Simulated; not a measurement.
A 144-atom cell of O on the C site in 6H silicon carbide, charge +1, off equilibrium (a step of a relaxation). The numbers are results of PBE, PAW (plane waves to 420 eV), not measurements. Γ-point k-points, spin-polarised from a moment of 1 μB. The relaxation began from the geometry relaxed at the charge before, with small random moves. Other starts of this defect can end lower.

```
144
Lattice="9.285 0.000 0.000 0.000 10.721 0.000 0.000 0.000 15.186" Properties=species:S:1:pos:R:3 pbc="T T T"
Si     0.001    -0.008     7.589
Si    -0.029     0.045    15.117
Si    -0.025     1.838     2.563
Si    -0.007     1.789    12.642
Si    -0.003     3.572     5.050
Si     0.000     3.568    10.130
Si     1.533     0.921     5.060
Si     1.550     0.888    10.125
Si     1.549     2.674     7.591
Si     1.516     2.696    15.177
Si     1.547     4.463     2.537
Si     1.543     4.468    12.658
O     -0.240     0.117     1.803
C      0.002    -0.002     9.493
C     -0.040     1.758     4.394
C      0.021     1.781    14.573
C      0.003     3.563     6.955
C     -0.006     3.571    12.032
C      1.553     0.898     6.968
C      1.541     0.894    12.024
C      1.562     2.658     1.908
C      1.552     2.680     9.498
C      1.550     4.455     4.426
C      1.542     4.467    14.549
Si     0.006     5.351     7.589
Si    -0.003     5.366    15.185
Si    -0.017     7.138     2.517
Si    -0.008     7.144    12.644
Si     0.012     8.973     5.073
Si     0.005     8.929    10.127
Si     1.563     6.241     5.072
Si     1.548     6.255    10.118
Si     1.552     8.039     7.592
Si     1.556     8.059    15.207
Si     2.046     9.551     2.776
Si     1.534     9.837    12.661
C     -0.001     5.358     1.902
C      0.003     5.359     9.497
C      0.011     7.150     4.431
C     -0.002     7.147    14.539
C     -0.004     8.928     6.964
C     -0.007     8.937    12.035
C      1.549     6.254     6.962
C      1.542     6.249    12.021
C      1.572     7.996     1.892
C      1.545     8.036     9.505
C      1.565     9.860     4.513
C      1.529     9.876    14.597
Si     3.102    -0.011     7.594
Si     3.098    -0.011    15.215
Si     3.071     1.788     2.572
Si     3.096     1.790    12.650
Si     3.097     3.569     5.064
Si     3.097     3.573    10.128
Si     4.655     0.894     5.074
Si     4.644     0.896    10.123
Si     4.639     2.673     7.593
Si     4.631     2.687    15.184
Si     4.649     4.469     2.539
Si     4.637     4.473    12.658
C      3.123     0.076     1.880
C      3.097    -0.005     9.498
C      3.090     1.786     4.434
C      3.094     1.794    14.539
C      3.093     3.571     6.959
C      3.090     3.578    12.017
C      4.642     0.894     6.971
C      4.634     0.895    12.021
C      4.633     2.678     1.905
C      4.647     2.681     9.502
C      4.652     4.456     4.434
C      4.642     4.477    14.554
Si     3.101     5.365     7.587
Si     3.088     5.361    15.196
Si     3.115     7.163     2.563
Si     3.087     7.149    12.657
Si     3.111     8.923     5.032
Si     3.092     8.929    10.130
Si     4.652     6.239     5.075
Si     4.640     6.250    10.125
Si     4.650     8.036     7.594
Si     4.647     8.039    15.184
Si     4.610     9.796     2.564
Si     4.634     9.826    12.659
C      3.098     5.350     1.911
C      3.098     5.365     9.493
C      3.103     7.119     4.449
C      3.086     7.155    14.552
C      3.110     8.925     6.969
C      3.086     8.938    12.034
C      4.648     6.250     6.968
C      4.639     6.253    12.029
C      4.669     8.026     1.888
C      4.649     8.043     9.511
C      4.671     9.836     4.461
C      4.624     9.833    14.552
Si     6.188    -0.007     7.586
Si     6.144     0.030    15.210
Si     6.192     1.788     2.569
Si     6.181     1.788    12.646
Si     6.197     3.576     5.062
Si     6.193     3.569    10.122
Si     7.746     0.906     5.031
Si     7.733     0.894    10.120
Si     7.742     2.679     7.593
Si     7.733     2.708    15.156
Si     7.734     4.473     2.542
Si     7.732     4.473    12.655
C      6.152     0.015     1.928
C      6.186     0.000     9.498
C      6.195     1.789     4.437
C      6.175     1.786    14.552
C      6.195     3.565     6.960
C      6.185     3.572    12.020
C      7.739     0.891     6.949
C      7.734     0.890    12.026
C      7.740     2.669     1.913
C      7.737     2.674     9.493
C      7.743     4.465     4.431
C      7.736     4.468    14.549
Si     6.198     5.353     7.595
Si     6.188     5.363    15.185
Si     6.198     7.156     2.533
Si     6.191     7.147    12.643
Si     6.205     8.933     5.059
Si     6.194     8.937    10.124
Si     7.740     6.253     5.072
Si     7.740     6.249    10.117
Si     7.746     8.035     7.605
Si     7.727     8.067    15.165
Si     7.651     9.784     2.524
Si     7.732     9.833    12.644
C      6.189     5.370     1.904
C      6.186     5.358     9.500
C      6.200     7.152     4.435
C      6.186     7.152    14.540
C      6.207     8.931     6.955
C      6.186     8.936    12.024
C      7.747     6.251     6.962
C      7.734     6.257    12.022
C      7.759     8.069     1.861
C      7.734     8.038     9.501
C      7.786     9.813     4.414
C      7.703     9.860    14.557
```

Task: Which atoms (counted from 1) feel the largest forces, and how much energy is released by the end of this relaxation?

Result: 
| atom | Fx | Fy | Fz | size (eV/Å) |
|---|---|---|---|---|
| C61 | -0.26 | -1.38 | 0.87 | 1.65 |
| Si77 | 0.57 | -0.20 | 1.30 | 1.44 |
| Si35 | -0.70 | 0.68 | -1.01 | 1.40 |
| Si10 | 1.33 | -0.28 | 0.09 | 1.36 |
| Si103 | -0.74 | -0.65 | 0.91 | 1.34 |
| Si50 | -0.13 | 0.90 | -0.97 | 1.33 |
Relaxation lowers the energy by 0.73 eV.
